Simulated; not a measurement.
**FeS2: pressure series**

The reference is FeS$_{2}$ (space group Pa-3, No. 205; a = 5.404 Å; non-magnetic).

Cell and atoms are relaxed at each pressure.

Level of theory: plane-wave PAW DFT at the r2SCAN level (unnamed code 500 eV), no spin-orbit coupling, earlier PAW set.

Notes on the quantities. band gap: an upper bound: an edge found on the path is not a true extremum; the base alone; enthalpy: H = E + PV relative to the base's energy.

```csv
change,lattice parameter a,band gap,enthalpy
base,540.4 pm,0.93 eV,–
pressure 4.5 GPa,535.5 pm,0.87 eV,+0.36 eV/atom
pressure 9 GPa,…,0.83 eV,+0.72 eV/atom
pressure 15 GPa,…,0.77 eV,+1.18 eV/atom
pressure 22.5 GPa,520.8 pm,0.72 eV,+1.74 eV/atom
pressure 30 GPa,…,0.67 eV,+2.28 eV/atom
```

**Question.** Complete the table.

**Answer.** 
- pressure 9 GPa, lattice parameter a: 531.3 pm
- pressure 15 GPa, lattice parameter a: 526.3 pm
- pressure 30 GPa, lattice parameter a: 516.1 pm

Load acts through the strain it causes; cell and atoms are relaxed under it. No phonon test of stability was made. Competing high-pressure phases were not computed. Seeded moments were not kept for the base. The final runs are not spin-polarised.
